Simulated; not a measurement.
A 64-atom cell of (Al,In)As started in the zinc blende structure, site fractions Al 0.500, In 0.500, short-range order +0.02 among the nearest mixed sites of the first mixed sublattice (0 is random, a negative value favours unlike neighbours), space group P1 at the end. The mixed sublattice has 32 sites.

The mixing enthalpy is taken against the end members in the zinc blende type, relaxed in the same cell and mesh.

The numbers are results of PBE (plane waves to 420 eV, PAW), not measurements. Spin–orbit coupling is left out; PBE gaps are too small against experiment. Its k-point mesh 2×2×2 shifted by 0.5, 0.5, 0.5, Fermi–Dirac width 0.01 eV.

```json
[
 {"cell": "AlAs", "energy at zero smearing (eV)": "-172627.674"},
 {"cell": "InAs", "energy at zero smearing (eV)": "-334542.910"},
 {"cell": "AlInAs2", "energy at zero smearing (eV)": "-253584.358"}
]
```

Work out the mixing enthalpy per mixed site and the interaction parameter Ω of a regular solution.

With x = 16/32 of the second end member, ΔH = [-253584.358 − 16/32 × (-172627.674) − 16/32 × (-334542.910)] / 32 = 29.2 meV against the separate end members. Ω = ΔH / x(1 − x) = 117 meV, which puts the top of the miscibility gap of this model at Ω / 2k = 680 K.
